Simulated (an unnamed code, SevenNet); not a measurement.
**Tetragonal perovskite PbTiO₃: properties by level of theory**

Reference values: lattice constant a 3.88 Å (measured, 0 K, extrapolated to 0 K; as tabulated in Zhang et al. (2017), arXiv:1702.04817); lattice parameter c 4.155 Å (measured, 0 K, extrapolated to 0 K; as tabulated in Zhang et al. (2017), arXiv:1702.04817).

| level (code) | equilibrium lattice constant a (Å) | c axis length (Å) |
|---|---|---|
| SevenNet-0 | 3.837 | 4.844 |
| SevenNet-l3i5 | 3.841 | 4.793 |
| revPBE (unnamed code) | 3.857 | 4.956 |
| r²SCAN (unnamed code) | 3.843 | 4.484 |

Differences from the reference values (errors of the level alone only where the reference is corrected to a static lattice):

```tsv
level	lattice constant a (%)	lattice parameter c (%)
SevenNet-0	-1.11	+16.6
SevenNet-l3i5	-1.01	+15.4
revPBE	-0.59	+19.3
r²SCAN	-0.95	+7.92
```

Nearest: lattice constant a, not ranked (one source); lattice parameter c, not ranked (one source).

Machine-learned potentials (SevenNet-0, SevenNet-l3i5) are trained on DFT data: a solid inside that data is no test of them.

Caveats: revPBE and both SevenNet potentials give a cell over a tenth larger in volume than the measured one, all of it from a too long c axis. The cells kept the polar tetragonal structure (P4mm): this is the overestimated tetragonality (supertetragonality) known from GGAs, not another phase. The unnamed code's density-functional and Hartree–Fock values are scalar-relativistic unless marked +SOC, with PAW data made under PBE.

Differences are worked out from the printed values.

Computed values are for the static lattice.

The unnamed code is an electronic-structure program.
